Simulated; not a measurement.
## HfO2: response to strain

The reference is HfO₂ in the fluorite structure (space group Fm-3m, No. 225; a = 5.044 Å). Axes: x, y, z lie along the cube axes.

Strains are applied to the cell along z with the other cell strains held at zero, and any free atomic positions relax.

All numbers come from PBEsol (PAW, no SOC).

Notes on the quantities. energy relative to the base: free energy F.

| variant | gap character | band gap | electron mass | energy relative to the base | volume per atom |
|---|---|---|---|---|---|
| base | – | 3.69 eV | 1.1 mₑ along k, 0.70 mₑ across (at X) | 0 meV/atom | 10.69 Å³ |
| uniaxial strain ε_zz = −2.50 % | indirect, M → Γ | 3.51 eV | 1.7 mₑ along z, 0.53 mₑ across (at Γ) | +13 meV/atom | 10.43 Å³ |
| uniaxial strain ε_zz = −2.00 % | indirect, M → X | 3.56 eV | 1.1 mₑ along k, 0.67 mₑ across (at X) | +8.0 meV/atom | 10.48 Å³ |
| uniaxial strain ε_zz = −1.50 % | indirect, M → X | 3.60 eV | 1.1 mₑ along k, 0.69 mₑ across (at X) | +4.5 meV/atom | 10.53 Å³ |
| uniaxial strain ε_zz = −1.00 % | direct at M | 3.63 eV | 1.1 mₑ along k, 0.69 mₑ across | +2.0 meV/atom | 10.59 Å³ |
| uniaxial strain ε_zz = −0.50 % | direct at M | 3.66 eV | 1.1 mₑ along k, 0.69 mₑ across | +0.5 meV/atom | 10.64 Å³ |
| uniaxial strain ε_zz = +0.50 % | direct at X | 3.66 eV | 1.1 mₑ along k, 0.70 mₑ across (at X) | +0.5 meV/atom | 10.75 Å³ |
| uniaxial strain ε_zz = +1.00 % | direct at X | 3.62 eV | 1.1 mₑ along k, 0.71 mₑ across (at X) | +1.9 meV/atom | 10.80 Å³ |
| uniaxial strain ε_zz = +2.00 % | direct at X | 3.55 eV | 1.1 mₑ along k, 0.72 mₑ across (at X) | +7.5 meV/atom | 10.91 Å³ |
| uniaxial strain ε_zz = +2.50 % | indirect, X → Γ | ? | ? | ? | 10.96 Å³ |

Problem. What belongs in the blanks?

Solution. 
- uniaxial strain ε_zz = +2.50 %, band gap: 3.50 eV
- uniaxial strain ε_zz = +2.50 %, electron mass: 0.41 mₑ along z, 1.1 mₑ across (at Γ)
- uniaxial strain ε_zz = +2.50 %, energy relative to the base: +12 meV/atom

Spin-orbit coupling, missing from the scalar runs, can matter with Hf. Effective masses come from finite differences of ±0.01 Å⁻¹. Along k means along the line from Γ to the band edge. No phonon test of stability was made. This is not the structure that HfO2 has at room temperature and ambient pressure. Labels are those of the standard path for the cell's own space group.
